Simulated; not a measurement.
Antifluorite K₂Se was calculated with PBEsol (PAW).

Run with plane-wave cutoff 500 eV, 10×10×10 k mesh, gaussian smearing 0.02 eV, scalar-relativistic PAW data made under PBE.

Cell (relaxed at this level):

Space group Fm-3m (No. 225); a = 7.6108 Å, b = 7.6108 Å, c = 7.6108 Å, α = 90.00°, β = 90.00°, γ = 90.00°

```csv
atom,site,symmetry,x,y,z
K,8c,-43m,0.2500,0.2500,0.2500
Se,4a,m-3m,0.0000,0.0000,0.0000
```
(The calculation used a cell of 3 atoms; values per cell refer to that cell.)

Question: Give the computed band gap.

Answer: 
- band gap: 2.11 eV (on the SCF k mesh)

Spin–orbit coupling is not included.
